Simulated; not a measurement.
Worked example: relaxation of the atoms of NiTe (P6_3/mmc, lowered to P3m1 by moving one atom; 4 atoms in the cell).

Computed with LDA (PW92), default PAW files made with PBE (plane waves).

The change in words: one atom moved by 0.15 angstrom; relax: default → atoms; relax.f_tol: default → 0.02 eV/Å. Reference geometry:
```
CELL_PARAMETERS angstrom
      3.97039     0.00000     0.00000
     -1.98519     3.43846     0.00000
      0.00000     0.00000     5.26709
ATOMIC_POSITIONS crystal
  Ni 0.00000 0.00000 0.00000
  Ni 0.00000 0.00000 0.50000
  Te 0.33333 0.66667 0.25000
  Te 0.66667 0.33333 0.75000
```

Reference input (self-consistent single point, DFT, LDA (PW92), plane waves, default PAW files made with PBE): basis.ecutwfc = 420 eV; kpoints.mp_grid.grid = 10 10 6; hamiltonian.xc = lda; hamiltonian.pseudopotentials = {kind: paw} (the program's default PAW files); scf.occupations.method = gaussian; scf.occupations.width = 0.1 eV. This run's input differs from it in these lines:

```diff
@@ -7,3 +7,3 @@
   atoms:
-    - { symbol: Ni, position: [0.00000000, 0.00000000, 0.00000000] }
+    - { symbol: Ni, position: [0.00000000, 0.00000000, 0.02847900] }
     - { symbol: Ni, position: [0.00000000, 0.00000000, 0.50000000] }
@@ -20,2 +20,4 @@
   occupations: { method: gaussian, width: 0.1 }
+relax:
+  f_tol: 0.02
 output:
```

Log, with long lists cut:

```
   [... SCF lines of the steps left out ...]
relax step   1: F+E_penalty+E_count = -25201.97881261 eV  Δ(F+E_penalty+E_count) = +0.000e0 eV  max|allowed force component| = 7.617e-1 eV/Å  Δτ_max = 0.0000 Å  (6 SCF iters, dr2 threshold 1.00e-5 eV, accepted)
relax step   2: F+E_penalty+E_count = -25202.01352007 eV  Δ(F+E_penalty+E_count) = -3.471e-2 eV  max|allowed force component| = 4.663e-1 eV/Å  Δτ_max = 0.0432 Å  (5 SCF iters, dr2 threshold 3.63e-5 eV, accepted)
relax step   3: F+E_penalty+E_count = -25202.03521657 eV  Δ(F+E_penalty+E_count) = -2.170e-2 eV  max|allowed force component| = 7.268e-3 eV/Å  Δτ_max = 0.0680 Å  (7 SCF iters, dr2 threshold 1.36e-5 eV, accepted)
relax step   4: F+E_penalty+E_count = -25202.03521679 eV  Δ(F+E_penalty+E_count) = -2.254e-7 eV  max|allowed force component| = 7.312e-3 eV/Å  Δτ_max = 0.0000 Å  (3 SCF iters, accepted)
the relaxation is at rest under the 6 symmetry operations that the run kept from its start: a minimum is not shown …
Stability not checked: this state was not tested for a lower state beside it, because too few of the mixer's solves of this state at the end of the SCF gave a …
Free energy (F): -25202.035217 eV
Internal energy: -25202.021267 eV  (E = F + TS)
E sigma→0 (E₀):  -25202.028242 eV
Entropy (-TS):   -0.013950 eV (-3.487 meV/atom)
Fermi energy:    14.795673 eV
--- Forces (eV/Å), atoms counted from 1 ---
  atom   1  Ni    -0.00000000    -0.00000000    -0.00731043
   [... lines left out ...]
  atoms:
    - { symbol: Ni, position: [-2.074025810142988e-18, -9.335243398167574e-35, 0.00735592021576346] }
    - { symbol: Ni, position: [7.03939527683778e-19, 1.3069340757434605e-34, 0.5071693277556257] }
    - { symbol: Te, position: [0.33333333333333326, 0.6666666666666665, 0.25695680031035817] }
    - { symbol: Te, position: [0.6666666666666665, 0.33333333333333326, 0.7569969517182525] }
```

The run converged. 

Summary of the result:
| Property | Result |
|---|---|
| Free energy E − TS (on the zero of these files) | -25202.0352 eV |
| Fermi level (on the code's own zero) | 14.80 eV |
| Pressure | -4.93 GPa |
| Largest force (vector length) | 0.007 eV/Å |
| Relaxation steps | 4 |

The starting cell comes from a database of computed structures (which also holds hypothetical and non-ambient phases and stackings), without a prior relaxation at this level. Its lattice was rescaled by up to half a per cent. For this run, on top of that: one atom moved by 0.15 angstrom. Spin polarisation is off, so a magnetic state, if there is one, cannot be reached. The relaxation keeps the symmetry of its start, so its end need not be a minimum. The program's pressure includes its estimate of the finite-basis (Pulay) stress.

Cost on one core of a shared machine: roughly 80 s.

Keys are those of the program.
